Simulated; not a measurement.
Starting structure for Sn on the 1x1 (0001) surface of hcp Ru, one in a 2x2 cell, started at the site 'hollow Ru-Ru-Ru'.

```yaml
crystal:
  lattice:
    - [5.44280, 0.00000, 0.00000]
    - [-2.72140, 4.71360, 0.00000]
    - [0.00000, 0.00000, 25.50000]
  atoms:
    - { symbol: Ru, position: [0.33333, 0.16667, 0.37633] }
    - { symbol: Ru, position: [0.33333, 0.66667, 0.37633] }
    - { symbol: Ru, position: [0.83333, 0.16667, 0.37633] }
    - { symbol: Ru, position: [0.83333, 0.66667, 0.37633] }
    - { symbol: Ru, position: [0.16667, 0.33333, 0.45766] }
    - { symbol: Ru, position: [0.16667, 0.83333, 0.45766] }
    - { symbol: Ru, position: [0.66667, 0.33333, 0.45766] }
    - { symbol: Ru, position: [0.66667, 0.83333, 0.45766] }
    - { symbol: Ru, position: [0.33333, 0.16667, 0.54234] }
    - { symbol: Ru, position: [0.33333, 0.66667, 0.54234] }
    - { symbol: Ru, position: [0.83333, 0.16667, 0.54234] }
    - { symbol: Ru, position: [0.83333, 0.66667, 0.54234] }
    - { symbol: Ru, position: [0.16667, 0.33333, 0.62367] }
    - { symbol: Ru, position: [0.16667, 0.83333, 0.62367] }
    - { symbol: Ru, position: [0.66667, 0.33333, 0.62367] }
    - { symbol: Ru, position: [0.66667, 0.83333, 0.62367] }
    - { symbol: Sn, position: [0.00000, 0.00000, 0.72014] }
```

Method: PBE (plane waves to 420 eV, PAW).

Slab: 17 atoms, 6.3 Å thick at the start under the adsorbate (thin: gaps and levels are the slab's own); k 6x6x1, smearing 0.1 eV, dipole-corrected; 8 atoms held, the rest relaxed; held to the start's symmetry, so lower structures may exist; no spin, no spin-orbit, no U, no dispersion correction. Held atoms (counted from 1): 1, 2, 3, 4, 5, 6, 7, 8.

### Question
Which atoms move most when this structure relaxes, how far, and what energy is gained?

### Answer
the energy falls by 0.19 eV. At the end it is bonded to 3 Ru. In PBE this state lies 0.05 eV over the lowest of the starts that converged ('bridge Ru-Ru (span 2.7 Å)'). Moves over a fifth of the largest (Å, atoms counted from 1):

```
atom    Δx    Δy     Δz
----  ----  ----  -----
Sn17  0.00  0.00  -0.22
Ru10  0.00  0.00  -0.06
```

Path of the relaxation:

```
step  E − E_final (eV)  largest force component (eV/Å)
----  ----------------  ------------------------------
1                0.193                           1.357
2                0.008                           0.159
3                0.002                           0.079
4                0.000                           0.020
```
